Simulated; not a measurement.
Starting structure for the (11-22) surface of hcp Zr in its 1x1 cell, outermost plane spacing 1.37 Å in the ideal cut.

```xyz
16
Lattice="5.5988 0.0000 0.0000 0.0000 6.0974 0.0000 0.0000 0.0000 26.0000" Properties=species:S:1:pos:R:3 pbc="T T T"
Zr     1.8663     5.0015     8.2035
Zr     0.9331     1.9528     8.2035
Zr     4.6657     5.8583     9.5739
Zr     3.7326     2.8096     9.5739
Zr     1.8663     0.6177    10.9444
Zr     0.9331     3.6664    10.9444
Zr     4.6657     1.4746    12.3148
Zr     3.7326     4.5233    12.3148
Zr     1.8663     2.3314    13.6852
Zr     0.9331     5.3801    13.6852
Zr     4.6657     3.1883    15.0556
Zr     3.7326     0.1396    15.0556
Zr     1.8663     4.0451    16.4261
Zr     0.9331     0.9964    16.4261
Zr     4.6657     4.9019    17.7965
Zr     3.7326     1.8532    17.7965
```

All values below come from PBE (plane waves to 420 eV, PAW).

Slab: 16 atoms, 9.6 Å thick at the start (thin: gaps and levels are the slab's own); k 7x6x1, smearing 0.1 eV, dipole-corrected; all atoms relaxed; held to the start's symmetry, so lower structures may exist; no spin, no spin-orbit, no U.

### Question
Which atoms move most when this structure relaxes, how far, and what energy is gained?

### Answer
the energy falls by 0.49 eV. Moves over a fifth of the largest (Å, atoms counted from 1):

```json
[
 {"atom": "Zr1", "Δx": "-0.02", "Δy": "0.14", "Δz": "0.23"},
 {"atom": "Zr2", "Δx": "0.02", "Δy": "0.14", "Δz": "0.23"},
 {"atom": "Zr15", "Δx": "-0.02", "Δy": "-0.14", "Δz": "-0.23"},
 {"atom": "Zr16", "Δx": "0.02", "Δy": "-0.14", "Δz": "-0.23"},
 {"atom": "Zr3", "Δx": "0.09", "Δy": "0.11", "Δz": "-0.02"},
 {"atom": "Zr4", "Δx": "-0.09", "Δy": "0.11", "Δz": "-0.02"},
 {"atom": "Zr13", "Δx": "0.09", "Δy": "-0.11", "Δz": "0.02"},
 {"atom": "Zr14", "Δx": "-0.09", "Δy": "-0.11", "Δz": "0.02"},
 {"atom": "Zr7", "Δx": "0.00", "Δy": "0.04", "Δz": "-0.07"},
 {"atom": "Zr8", "Δx": "0.00", "Δy": "0.04", "Δz": "-0.07"},
 {"atom": "Zr9", "Δx": "0.00", "Δy": "-0.04", "Δz": "0.07"},
 {"atom": "Zr10", "Δx": "0.00", "Δy": "-0.04", "Δz": "0.07"},
 {"atom": "Zr5", "Δx": "0.05", "Δy": "0.02", "Δz": "0.03"},
 {"atom": "Zr6", "Δx": "-0.05", "Δy": "0.02", "Δz": "0.03"},
 {"atom": "Zr11", "Δx": "0.05", "Δy": "-0.02", "Δz": "-0.03"},
 {"atom": "Zr12", "Δx": "-0.05", "Δy": "-0.02", "Δz": "-0.03"}
]
```

Path of the relaxation:

| step | E − E_final (eV) | largest force component (eV/Å) |
|---|---|---|
| 1 | 0.495 | 0.801 |
| 2 | 0.070 | 0.297 |
| 3 | 0.017 | 0.057 |
| 4 | 0.015 | 0.135 |
| 5 | 0.003 | 0.042 |
| 6 | 0.000 | 0.009 |
